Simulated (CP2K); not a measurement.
## CP2K run on CsGeBr3 (P1, 5 atoms in the cell): self-consistent single point

Method of the run: PBEsol, GPW, DZVP-MOLOPT-SR-GTH basis, GTH-PBE potentials (GTH_POTENTIALS) (CP2K 2026.2).

The input file:

```
&GLOBAL
  PROJECT calc
  RUN_TYPE ENERGY_FORCE
  PRINT_LEVEL MEDIUM
&END GLOBAL
&FORCE_EVAL
  METHOD Quickstep
  STRESS_TENSOR ANALYTICAL
  &DFT
    BASIS_SET_FILE_NAME BASIS_MOLOPT
    POTENTIAL_FILE_NAME GTH_POTENTIALS
    &QS
      METHOD GPW
      EPS_DEFAULT 1E-10
    &END QS
    &MGRID
      CUTOFF 500
      REL_CUTOFF 50
      NGRIDS 5
    &END MGRID
    &SCF
      SCF_GUESS ATOMIC
      EPS_SCF 1E-6
      MAX_SCF 100
      ADDED_MOS 7
      &DIAGONALIZATION
        ALGORITHM STANDARD
      &END DIAGONALIZATION
      &MIXING
        METHOD BROYDEN_MIXING
        ALPHA 0.3
        NBUFFER 10
        BETA 1
      &END MIXING
      &SMEAR ON
        METHOD FERMI_DIRAC
        ELECTRONIC_TEMPERATURE [K] 116.05
      &END SMEAR
    &END SCF
    &KPOINTS
      SCHEME MONKHORST-PACK 3 3 3
    &END KPOINTS
    &XC
      &XC_FUNCTIONAL
        &PBE
          PARAMETRIZATION PBESOL
        &END PBE
      &END XC_FUNCTIONAL
    &END XC
    &PRINT
      &MO
        EIGENVALUES T
        OCCUPATION_NUMBERS T
        NDIGITS 8
        FILENAME mo
        &EACH
          QS_SCF 0
        &END EACH
        ADD_LAST NUMERIC
      &END MO
      &MULLIKEN ON
      &END MULLIKEN
    &END PRINT
  &END DFT
  &SUBSYS
    &CELL
      A 5.53333000 0.00000000 0.00000000
      B 0.00000000 5.53333000 0.00000000
      C 0.00000000 0.00000000 5.53333000
      PERIODIC XYZ
    &END CELL
    &COORD
      Cs       0.00979399     0.01852006    -0.00627480
      Ge       2.78745372     2.65652960     2.82679016
      Br       2.83892476     2.88554860    -0.01135439
      Br       0.02491105     2.82371917     2.72220469
      Br       2.63891701    -0.08431688     2.76862933
    &END COORD
    &KIND Cs
      BASIS_SET DZVP-MOLOPT-SR-GTH
      POTENTIAL GTH-PBE-q9
    &END KIND
    &KIND Ge
      BASIS_SET DZVP-MOLOPT-SR-GTH
      POTENTIAL GTH-PBE-q4
    &END KIND
    &KIND Br
      BASIS_SET DZVP-MOLOPT-SR-GTH
      POTENTIAL GTH-PBE-q7
    &END KIND
  &END SUBSYS
  &PRINT
    &FORCES ON
    &END FORCES
    &STRESS_TENSOR ON
    &END STRESS_TENSOR
  &END PRINT
&END FORCE_EVAL
```

Output (repeated stretches shortened):

```
 GLOBAL| Method name                                                        CP2K
 GLOBAL| Project name                                                       calc
 GLOBAL| Run type                                                   ENERGY_FORCE

 CELL| Volume [angstrom^3]:                                           169.418064
 CELL| Vector a [angstrom]:       5.533     0.000     0.000   |a| =     5.533330
 CELL| Vector b [angstrom]:       0.000     5.533     0.000   |b| =     5.533330
 CELL| Vector c [angstrom]:       0.000     0.000     5.533   |c| =     5.533330
 CELL| Angle (b,c), alpha [degree]:                                    90.000000
 CELL| Angle (a,c), beta  [degree]:                                    90.000000
 CELL| Angle (a,b), gamma [degree]:                                    90.000000
 CELL| Numerically orthorhombic:                                             YES
 CELL| Periodicity                                                           XYZ

 DFT| Spin restricted Kohn-Sham (RKS) calculation                            RKS
 DFT| Multiplicity                                                             1
 DFT| Number of spin states                                                    1
 DFT| Charge                                                                   0
 DFT| XC density smoothing                                                  NONE
 DFT| XC derivatives                                                          PW

 QS| Method:                                                                 GPW
 QS| Density plane wave grid type                        NON-SPHERICAL FULLSPACE
 QS| Number of grid levels:                                                    5
 QS| Density cutoff [a.u.]:                                                250.0
 QS| Multi grid cutoff [a.u.]: 1) grid level                               250.0
   [... lines left out ...]
 BRILLOUIN| Wavefunction type                                            COMPLEX
 BRILLOUIN| List of Kpoints [2 Pi/Bohr]                                       14
 BRILLOUIN| Number           Weight            X              Y              Z
 BRILLOUIN|     1           0.07407       -0.33333       -0.33333       -0.33333
 BRILLOUIN|     2           0.07407       -0.33333       -0.33333        0.00000
 BRILLOUIN|     3           0.07407       -0.33333       -0.33333        0.33333
   [... 11 lines left out ...]
 *******************************************************************************

 Extrapolation method: initial_guess

 Re-scaling the density matrix to get the right number of electrons
                  # Electrons              Trace(P)               Scaling factor
                           34                34.000                        1.000

 Number of electrons:                                                         34
 Number of occupied orbitals:                                                 17
 Number of molecular orbitals:                                                24

 Number of orbital functions:                                                 66
 Number of independent orbital functions:                                     66
 SCF WAVEFUNCTION OPTIMIZATION

  Step     Update method      Time    Convergence         Total energy    Change
     1 NoMix/Diag. 0.30E+00      -     2.02622166       -64.4147630650 -6.44E+01
     2 Broy./Diag. 0.30E+00      -     0.03862355       -64.0937731803  3.21E-01
     3 Broy./Diag. 0.30E+00      -     0.10062334       -64.3028000383 -2.09E-01
     4 Broy./Diag. 0.30E+00      -     0.01576088       -64.4753963671 -1.73E-01
     5 Broy./Diag. 0.30E+00      -     0.00705091       -64.3510092698  1.24E-01
     6 Broy./Diag. 0.30E+00      -     0.00510986       -64.3559027548 -4.89E-03
     7 Broy./Diag. 0.30E+00      -     0.00172550       -64.3524993069  3.40E-03
   [... 4 lines left out ...]
    12 Broy./Diag. 0.30E+00      -     0.00005109       -64.3602285992 -2.66E-04
    13 Broy./Diag. 0.30E+00      -     0.00000467       -64.3602537737 -2.52E-05
    14 Broy./Diag. 0.30E+00      -     0.00000128       -64.3602719289 -1.82E-05
    15 Broy./Diag. 0.30E+00      -     0.00000139       -64.3602627383  9.19E-06
    16 Broy./Diag. 0.30E+00      -     0.00000065       -64.3602576254  5.11E-06
  *** SCF run converged in    16 steps ***

  Electronic density on regular grids:        -34.0000000000       -0.0000000000
  Core density on regular grids:               33.9999999940       -0.0000000060
  Total charge density on r-space grids:       -0.0000000060
  Total charge density g-space grids:          -0.0000000060

  Overlap energy of the core charge distribution:               0.00000000004650
  Self energy of the core charge distribution:               -133.60845174830942
  Core Hamiltonian energy:                                     28.55664238481390
  Hartree energy:                                              52.70139645425534
  Exchange-correlation energy:                                -12.00984471623331
  Electronic entropic energy:                                  -0.00000000000000
  Fermi energy:                                                 0.10339150038260

  Total energy:                                               -64.36025762542700
  Total energy (extrapolated to T->0):                        -64.36025762542700

                     Mulliken Population Analysis

 #  Atom  Element  Kind  Atomic population                           Net charge
       1     Cs       1          8.192222                              0.807778
       2     Ge       2          3.557661                              0.442339
       3     Br       3          7.416688                             -0.416688
       4     Br       3          7.416909                             -0.416909
       5     Br       3          7.416519                             -0.416519
 # Total charge                             34.000000                 -0.000000

 ENERGY| Total FORCE_EVAL ( QS ) energy [hartree]            -64.360257485119902

 FORCES| Atomic forces [hartree/bohr]
 FORCES|   Atom     x               y               z               |f|
 FORCES|      1 -2.41656904E-04  9.00406431E-05  1.00728351E-04   2.76860213E-04
 FORCES|      2 -3.73714559E-04  1.98569528E-03 -7.91966299E-04   2.17022094E-03
 FORCES|      3 -8.51786261E-04 -4.10060079E-03 -3.20179255E-04   4.20035491E-03
 FORCES|      4 -1.62930427E-03 -3.00362521E-03  9.79216621E-04   3.55461137E-03
 FORCES|      5  3.08862581E-03  5.02639581E-03  4.32005211E-05   5.89967207E-03
 FORCES| Sum    -7.83618054E-06 -2.09425947E-06  1.09999402E-05
 FORCES| Total atomic force                                       1.36671260E-05

 STRESS| Analytical stress tensor [bar]
 STRESS|                        x                   y                   z
 STRESS|      x       -4.18781719949E+03   2.78427809319E+02  -2.27516130266E+01
 STRESS|      y        2.78427809319E+02  -4.56857606318E+03  -7.82707232811E+02
 STRESS|      z       -2.27516130266E+01  -7.82707232811E+02  -3.69718174179E+03
 STRESS| 1/3 Trace                                            -4.15119166815E+03
```

The run converged in 16 iterations.

The starting cell comes from a database of computed structures (which also holds hypothetical and non-ambient phases and stackings), without a prior relaxation at this level. Its atoms were displaced at random from the sites of space group no. 221. Values carry the incompleteness of an atom-centred basis. The potentials were made for another functional than the one used.
